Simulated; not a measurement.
Calculations at one level of theory on rutile RuO₂ returned, without magnetic order, lattice constant a 4.480 Å, lattice parameter c 3.107 Å, equilibrium volume per atom 10.39 Å³/atom, bulk modulus 280 GPa, cohesive energy 5.18 eV/atom, and, in a separate relaxation started antiferromagnetic, a magnetic moment of 0.76 μB on each Ru (opposite on the two sites).

For reference: lattice constant a 4.497 Å (measured, room temperature, no zero-point or thermal correction; as tabulated in Hiroi (2015), arXiv:1503.02262); lattice parameter c 3.105 Å (measured, room temperature, no zero-point or thermal correction; as tabulated in Hiroi (2015), arXiv:1503.02262); bulk modulus 270 GPa (measured, room temperature, no zero-point or thermal correction; as tabulated in LI and ZENG (2008), arXiv:0807.3251).

**Question.** Which level of theory produced these numbers?
(A) PBEsol
(B) r²SCAN
(C) PBE
(D) LDA

**Answer.** B, r²SCAN

The others give: LDA 4.427 Å, 3.073 Å, 10.04 Å³/atom, 301 GPa, 6.86 eV/atom, 0.00 μB; PBE 4.523 Å, 3.119 Å, 10.64 Å³/atom, 251 GPa, 5.36 eV/atom, 0.00 μB; PBEsol 4.466 Å, 3.092 Å, 10.28 Å³/atom, 279 GPa, 5.96 eV/atom, 0.00 μB.

Unless a cell is named, each level is at its own relaxed cell (LDA 10.04, PBE 10.64, PBEsol 10.28, r²SCAN 10.39 Å³/atom).

The program's density-functional and Hartree–Fock values are scalar-relativistic unless marked +SOC, with PAW data made under PBE.
